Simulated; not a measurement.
Step 5 of the relaxation of Al on the B site in bulk hexagonal BN (AA'), charge 0: positions (Å) and forces (eV/Å). All values below come from PBE-D3(BJ), PAW (plane waves to 420 eV). 2×2×2 Γ-centred k-points, no spin polarisation. The relaxation began from host sites, with small random moves.

```
128
Lattice="10.0258 0.0000 0.0000 -5.0129 8.6826 0.0000 0.0000 0.0000 13.2420" Properties=species:S:1:pos:R:3:forces:R:3 pbc="T T T"
Al     0.0076     1.4427     2.2481    0.2186   -0.0109    0.8593
B      1.2650     0.7181     4.8555    0.1882   -0.1592    0.0340
N     -0.0005     1.4483     4.7207    0.0402   -0.0086   -0.3511
N      1.4380     0.6089     1.7642   -0.7061    0.5675    0.1229
B      0.0051     1.4454     8.2615   -0.0106   -0.0070    0.0180
B      1.2386     0.7244    11.6495    0.0850    0.0864   -0.0178
N     -0.0116     1.4499    11.6655   -0.1391   -0.0260   -0.0508
N      1.2579     0.7220     8.2562    0.0092   -0.0101   -0.0071
B     -1.2782     3.6814     1.7172    0.1808    0.0989   -0.0405
B     -0.0041     2.9083     4.8541    0.1460    0.3397    0.0463
N     -1.2540     3.6192     4.9146   -0.0521   -0.0690    0.0503
N      0.0016     3.1181     1.8580   -0.0793   -0.8280    0.0831
B     -1.2485     3.6161     8.2636   -0.0104    0.0066    0.0065
B     -0.0154     2.8961    11.6486    0.1287    0.0136    0.0051
N     -1.2662     3.6198    11.6342   -0.0568    0.0242   -0.0152
N      0.0047     2.8920     8.2557    0.0084    0.0079   -0.0036
B     -2.5110     5.7789     1.5989    0.0152    0.1332   -0.0417
B     -1.2551     5.0686     4.9380    0.0329    0.0373    0.0056
N     -2.5078     5.7897     4.9498   -0.0215    0.0028   -0.0065
N     -1.2669     5.1022     1.5979   -0.0214   -0.1541   -0.0567
B     -2.5012     5.7868     8.2678   -0.0200   -0.0111    0.0094
B     -1.2667     5.0672    11.6201   -0.0004   -0.0016   -0.0093
N     -2.5200     5.7909    11.6101    0.0035   -0.0137   -0.0156
N     -1.2484     5.0628     8.2644    0.0102    0.0068   -0.0023
B     -3.7130     7.8978     1.6739   -0.0416    0.1751   -0.0202
B     -2.5065     7.2357     4.9347    0.0749   -0.0299    0.0046
N     -3.7607     7.9604     4.9089   -0.0590    0.0746    0.0458
N     -2.4783     7.1988     1.5924   -0.0589   -0.1094   -0.0702
B     -3.7552     7.9567     8.2639    0.0270    0.0117    0.0070
B     -2.5195     7.2380    11.6171   -0.0242    0.0070   -0.0034
N     -3.7730     7.9619    11.6290    0.0006   -0.0547   -0.0037
N     -2.5013     7.2339     8.2651   -0.0231    0.0016   -0.0048
B      2.5743     1.4316     1.6682   -0.0886   -0.1411   -0.0236
B      3.7602     0.7233     4.9350    0.0559   -0.0356    0.0083
N      2.5051     1.4473     4.9083   -0.0481    0.0473    0.0450
N      3.8015     0.7132     1.5910   -0.0706    0.0316   -0.0713
B      2.5122     1.4456     8.2637   -0.0215   -0.0014    0.0057
B      3.7463     0.7259    11.6190   -0.0224    0.0245   -0.0042
N      2.4930     1.4500    11.6303   -0.0113   -0.0533   -0.0082
N      3.7646     0.7221     8.2656    0.0023   -0.0164   -0.0036
B      1.2757     3.6834     1.6965   -0.0842    0.0608   -0.0340
B      2.5066     2.8966     4.9180    0.0351    0.0325    0.0130
N      1.2518     3.6197     4.9123   -0.0914   -0.1310    0.0453
N      2.5105     2.8958     1.6837    0.0222   -0.0393   -0.0024
B      1.2583     3.6163     8.2628    0.0075   -0.0057    0.0059
B      2.4925     2.8963    11.6287    0.0089    0.0143   -0.0063
N      1.2398     3.6202    11.6304   -0.0451   -0.0082   -0.0110
N      2.5113     2.8922     8.2618    0.0039    0.0146    0.0001
B      0.0008     5.7986     1.5903   -0.0396    0.0361   -0.0557
B      1.2511     5.0679     4.9378    0.0077    0.0726    0.0050
N     -0.0019     5.7900     4.9435   -0.0052   -0.0361   -0.0090
N      1.2664     5.1033     1.5867    0.1307   -0.0537   -0.0753
B      0.0050     5.7872     8.2676   -0.0071   -0.0266    0.0091
B      1.2398     5.0670    11.6189    0.0043   -0.0001   -0.0060
N     -0.0137     5.7909    11.6100    0.0166   -0.0058   -0.0192
N      1.2580     5.0630     8.2644    0.0067    0.0065   -0.0034
B     -1.2435     7.9494     1.5890    0.0585    0.0094   -0.0526
B     -0.0021     7.2368     4.9447    0.0308   -0.0065   -0.0073
N     -1.2545     7.9601     4.9411   -0.0523    0.0176   -0.0076
N      0.0001     7.2333     1.5851   -0.0046    0.0116    0.0122
B     -1.2484     7.9572     8.2684    0.0169    0.0097    0.0086
B     -0.0129     7.2377    11.6104   -0.0304    0.0163   -0.0087
N     -1.2671     7.9616    11.6093    0.0428   -0.0110   -0.0209
N      0.0050     7.2335     8.2686    0.0016    0.0258   -0.0080
B      5.0129     1.4492     1.6000   -0.0257    0.0378   -0.0387
B      6.2623     0.7235     4.9411   -0.0055   -0.0479    0.0006
N      5.0114     1.4478     4.9519   -0.0181    0.0253   -0.0088
N      6.2240     0.7149     1.6051    0.1444   -0.0320   -0.0694
B      5.0177     1.4456     8.2692    0.0096   -0.0011    0.0090
B      6.2524     0.7261    11.6238    0.0274    0.0128   -0.0077
N      4.9998     1.4499    11.6135   -0.0154   -0.0065   -0.0201
N      6.2711     0.7217     8.2672    0.0033    0.0135   -0.0052
B      3.7609     3.6155     1.6417   -0.0003    0.0314   -0.0020
B      5.0111     2.8955     4.9491    0.0110   -0.0167   -0.0012
N      3.7578     3.6189     4.9486   -0.0244   -0.0264   -0.0022
N      5.0113     2.8948     1.6352    0.0157   -0.0248    0.0003
B      3.7651     3.6160     8.2681   -0.0209    0.0025    0.0077
B      4.9991     2.8967    11.6165    0.0243    0.0139   -0.0024
N      3.7465     3.6206    11.6137   -0.0225   -0.0176   -0.0116
N      5.0177     2.8926     8.2683    0.0167   -0.0076   -0.0053
B      2.5129     5.7849     1.5888   -0.1068   -0.0883   -0.0453
B      3.7573     5.0658     4.9483    0.0176    0.0362   -0.0032
N      2.5044     5.7900     4.9512   -0.0090   -0.0273   -0.0063
N      3.7627     5.0594     1.6298   -0.0134   -0.0152    0.0022
B      2.5115     5.7867     8.2678   -0.0047   -0.0119    0.0102
B      3.7459     5.0675    11.6146    0.0252    0.0051   -0.0048
N      2.4932     5.7912    11.6106   -0.0148   -0.0087   -0.0162
N      3.7646     5.0630     8.2671   -0.0063    0.0004   -0.0038
B      1.2423     7.9511     1.5945   -0.0097   -0.0302   -0.0504
B      2.5022     7.2357     4.9397   -0.0213   -0.0139    0.0075
N      1.2514     7.9599     4.9454   -0.0084    0.0255   -0.0076
N      2.4798     7.2008     1.5916    0.0855    0.1192   -0.0637
B      1.2585     7.9574     8.2695   -0.0204   -0.0075    0.0048
B      2.4933     7.2382    11.6215    0.0048    0.0073   -0.0063
N      1.2397     7.9620    11.6139    0.0090   -0.0166   -0.0250
N      2.5115     7.2338     8.2661    0.0062   -0.0012   -0.0039
B      7.4511     1.4276     1.7292   -0.0090    0.0402   -0.0397
B      8.7615     0.7196     4.8551   -0.3486   -0.2500    0.0544
N      7.5177     1.4476     4.9177    0.1059    0.0262    0.0472
N      8.5792     0.6071     1.8873    0.5213    0.2454    0.0297
B      7.5241     1.4455     8.2650   -0.0150   -0.0018    0.0099
B      8.7577     0.7280    11.6508    0.1183   -0.0798    0.0028
N      7.5065     1.4498    11.6376   -0.0632    0.0262   -0.0180
N      8.7775     0.7220     8.2579    0.0147   -0.0088   -0.0075
B      6.2620     3.6146     1.6550    0.0244    0.0393   -0.0070
B      7.5155     2.8958     4.9226   -0.0290    0.0401    0.0143
N      6.2646     3.6189     4.9513    0.0150   -0.0126    0.0004
N      7.5131     2.8962     1.7197   -0.0293   -0.1471    0.0066
B      6.2713     3.6160     8.2689   -0.0210    0.0082    0.0084
B      7.5057     2.8970    11.6335    0.0174   -0.0082   -0.0067
N      6.2531     3.6204    11.6160   -0.0245   -0.0108   -0.0079
N      7.5243     2.8924     8.2640    0.0105   -0.0016   -0.0041
B      5.0121     5.7797     1.6455   -0.0055    0.1190   -0.0033
B      6.2644     5.0662     4.9484    0.0077    0.0018   -0.0029
N      5.0113     5.7901     4.9490   -0.0163    0.0061   -0.0004
N      6.2624     5.0592     1.6349   -0.0098   -0.0406    0.0016
B      5.0177     5.7860     8.2682    0.0010    0.0187    0.0084
B      6.2523     5.0673    11.6151    0.0193    0.0079   -0.0041
N      4.9999     5.7911    11.6134   -0.0248   -0.0014   -0.0099
N      6.2708     5.0632     8.2674    0.0254   -0.0053   -0.0038
B      3.7160     7.9010     1.7127   -0.2247    0.1833   -0.0282
B      5.0106     7.2349     4.9194   -0.0023   -0.0632    0.0142
N      3.7572     7.9597     4.9160    0.0808    0.1325    0.0433
N      5.0098     7.2265     1.6944    0.1685   -0.2068   -0.0129
B      3.7646     7.9567     8.2645    0.0001    0.0104    0.0079
B      4.9998     7.2383    11.6291   -0.0098    0.0040   -0.0067
N      3.7464     7.9615    11.6336   -0.0083    0.0537   -0.0127
N      5.0180     7.2338     8.2631   -0.0169   -0.0152   -0.0031
```

The cell's energy here lies 0.43 eV above the relaxed end, reached after 10 steps.
